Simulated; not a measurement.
A junction of AlP and GaAs (wurtzite type) with the (10-10) plane, the lattice of AlP, plain interfaces has a valence offset of +1.14 eV and a conduction offset of -0.72 eV (GaAs less AlP; cell of 4/4 layers).

Plane-wave PAW runs of the program at 420 eV without spin–orbit coupling: superlattices relaxed at PBE give the line-up of the potential, and HSE06 the edges of the strained bulks, on coarser meshes and at the points of PBE's edges. Conduction edges are the lowest valleys, and lattices are PBE's, which mostly lie over measured ones. Materials are held in the type named, stable or not.

The pair is picked from cases where an offset moves by 0.05 eV or more; larger jumps than 0.2 eV per 1 % of strain, or 0.6 eV, are left out as doubtful line-ups.

**Question.** How do they change on going to the (11-20) plane (cell of 7/7 layers)?

**Answer.** The valence offset moves by -0.06 eV to +1.08 eV, and the conduction offset stays within 0.05 eV, at -0.75 eV.
